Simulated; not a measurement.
## Short convergence ladders for a (110) slab of Cu2Se (cut from a parent of space group no. 216; 12 atoms in the cell)

```
CELL_PARAMETERS angstrom
      5.81345     0.00000     0.00000
      0.00000     4.11073     0.00000
      0.00000     0.00000    20.16611
ATOMIC_POSITIONS crystal
  Cu 0.00000 0.75000 0.34712
  Cu 0.25000 0.25000 0.34712
  Cu 0.50000 0.25000 0.44904
  Cu 0.75000 0.75000 0.44904
  Cu 0.00000 0.75000 0.55096
  Cu 0.25000 0.25000 0.55096
  Cu 0.50000 0.25000 0.65288
  Cu 0.75000 0.75000 0.65288
  Se 0.00000 0.25000 0.44904
  Se 0.50000 0.75000 0.34712
  Se 0.00000 0.25000 0.65288
  Se 0.50000 0.75000 0.55096
```

Base method: PBEsol, default PAW files made with PBE (plane waves).

Base settings: basis.ecutwfc = 420 eV; kpoints.mp_grid.grid = 3 4 1; hamiltonian.xc = pbesol; hamiltonian.pseudopotentials = {kind: paw} (the program's default PAW files); scf.occupations.method = gaussian; scf.occupations.width = 0.1 eV.

The count of work is k-points × plane waves × bands × iterations; it is no time. Core times come from one kind of shared machine, to one figure; runs under 30 s give none.

**The vacuum**

The mesh stays at the base's, so the ladder's end is converged at best in this setting alone.

Only quantities that move along the ladder and can be compared are tabulated.

| vacuum between outermost atoms (Å) | free energy less the last step's (meV/atom) | largest difference of a force vector from the last step's (eV/Å) | count of work / last |
|---|---|---|---|
| 3.0 | -42.57 | 0.526 | 0.25 |
| 4.0 | -7.55 | 0.112 | 0.28 |
| 5.0 | -1.36 | 0.020 | 0.31 |
| 6.0 | -0.50 | 0.007 | 0.34 |
| 7.0 | -0.22 | 0.002 | 0.36 |
| 8.0 | -0.09 | 0.001 | 0.39 |
| 10.0 | -0.02 | 0.000 | 0.40 |
| 12.0 | 0.00 | 0.000 | 0.50 |
| 14.0 | -0.01 | 0.000 | 0.56 |
| 17.0 | 0.00 | 0.000 | 0.64 |
| 20.0 | -0.01 | 0.000 | 0.72 |
| 25.0 | 0.00 | 0.000 | 0.86 |
| 30.0 | 0.00 | 0.000 | 1.0 |

Smallest vacuum between outermost atoms (Å) that holds the free energy within 1 meV/atom of the last step, with all finer ones: 6.0, at 0.34 of the last step's count of work; the step before is off by 1.4 meV/atom.

Smallest vacuum between outermost atoms (Å) that holds the forces within 0.01 eV/Å of the last step, with all finer ones: 6.0, at 0.34 of the last step's count of work; the step before is off by 0.020 eV/Å.

**The k-point mesh**

Only quantities that move along the ladder and can be compared are tabulated.

```tsv
kpoints.mp_grid.grid	free energy less the last step's (meV/atom)	largest difference of a force vector from the last step's (eV/Å)	count of work / last	core time / last (rough)
1 2 1	-77.64	0.619	0.040	–
2 2 1	56.54	0.223	0.056	–
2 3 1	7.91	0.096	0.051	0.05
3 3 1	15.69	0.033	0.051	–
3 4 1	2.27	0.024	0.076	–
4 5 1	1.08	0.011	0.11	0.07
4 6 1	-0.23	0.015	0.15	0.1
5 7 1	-0.06	0.010	0.15	0.1
6 8 1	0.14	0.007	0.25	0.1
7 9 1	0.14	0.003	0.25	0.2
8 11 1	-0.01	0.002	0.38	0.3
9 13 1	-0.07	0.001	0.44	0.3
11 15 1	-0.08	0.001	0.61	0.4
13 18 1	-0.01	0.001	0.88	0.6
15 21 1	0.00	0.000	1.0	1
```

Coarsest kpoints.mp_grid.grid that holds the forces within 0.02 eV/Å of the last step, with all finer ones: 4 5 1, at 0.11 of the last step's count of work and about 0.07 of the last step's time; the step before is off by 0.024 eV/Å.

Coarsest kpoints.mp_grid.grid that holds the free energy within 5 meV/atom of the last step, with all finer ones: 3 4 1, at 0.076 of the last step's count of work; the step before is off by 16 meV/atom.

**The plane-wave cutoff**

The mesh stays at the base's, so the ladder's end is converged at best in this setting alone.

Only quantities that move along the ladder and can be compared are tabulated.

```tsv
basis.ecutwfc	free energy less the last step's (meV/atom)	largest difference of a force vector from the last step's (eV/Å)	count of work / last	core time / last (rough)
210 eV	7727.99	0.089	0.16	–
250 eV	1723.46	0.061	0.18	–
295 eV	235.09	0.068	0.23	–
355 eV	8.26	0.006	0.27	–
420 eV	2.42	0.001	0.35	–
505 eV	0.48	0.000	0.47	0.5
630 eV	0.12	0.000	0.65	0.7
840 eV	0.00	0.000	1.0	1
```

Coarsest basis.ecutwfc that holds the free energy within 2 meV/atom of the last step, with all finer ones: 505 eV; the step before is off by 2.4 meV/atom.

Coarsest basis.ecutwfc that holds the forces within 0.005 eV/Å of the last step, with all finer ones: 420 eV, at 0.35 of the last step's count of work; the step before is off by 0.006 eV/Å.

On the base run: the starting cell comes from a database of computed structures (which also holds hypothetical and non-ambient phases and stackings), without a prior relaxation at this level. The slab is cut from that crystal, and its faces are unrelaxed. Its lattice was rescaled by up to half a per cent. Spin polarisation is off. Without a gap this mesh is coarse (it stands for a supercell whose shortest in-plane vector is 16 Å).

Keys are those of the program.
